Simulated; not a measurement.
**Rock-salt AlN (model structure)**

All values below come from PBE (plane waves, PAW).

Numerical settings: plane-wave cutoff 500 eV, 16×16×16 k mesh, Fermi–Dirac smearing 0.05 eV, scalar-relativistic PAW data made under PBE.

Cell (relaxed at this level):

Space group Fm-3m (No. 225); a = 4.071 Å, b = 4.071 Å, c = 4.071 Å, α = 90.00°, β = 90.00°, γ = 90.00°

```json
[
 {"atom": "Al", "site": "4a", "symmetry": "m-3m", "x": "0.0000", "y": "0.0000", "z": "0.0000"},
 {"atom": "N", "site": "4b", "symmetry": "m-3m", "x": "0.5000", "y": "0.5000", "z": "0.5000"}
]
```
(The calculation used a cell of 2 atoms; values per cell refer to that cell.)

- band gap: 4.43 eV (on the SCF k mesh)

Note: the relaxation could raise the start's symmetry but not lower it, so the cell can be a saddle point.

Computed values are for the static lattice.

A model structure was made by putting elements into a prototype or built by hand; it is no filed structure, need not be a known phase, and can be a saddle point held by its symmetry.
